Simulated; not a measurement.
Start from K$_{2}$S in the anti-fluorite structure (space group Fm-3m, No. 225).

```xyz
3
Lattice="0.0000 3.7310 3.7310 3.7310 0.0000 3.7310 3.7310 3.7310 0.0000" Properties=species:S:1:pos:R:3 pbc="T T T"
K      1.8655     1.8655     1.8655
K      5.5965     5.5965     5.5965
S      0.0000     0.0000     0.0000
```

Cartesian axes are those of the cell as printed.

Computed with PBE, spin-orbit coupling left out.

It is then changed as follows: uniaxial strain ε_zz = −1.00 %, all other strain components held at zero, atoms relaxed at fixed cell.

Problem. Predict the stress tensor and what it implies for the stiffness.

Solution. Stress of the strained cell less that of the base (GPa, compression positive):
```
   0.11    0.00    0.00
   0.00    0.11    0.00
   0.00    0.00    0.35
```

Then −Δσ_ii/ε with ε = -0.0100 gives relaxed-ion elastic constants: C33 ≈ 35 GPa.

Stability against distortions was not tested.
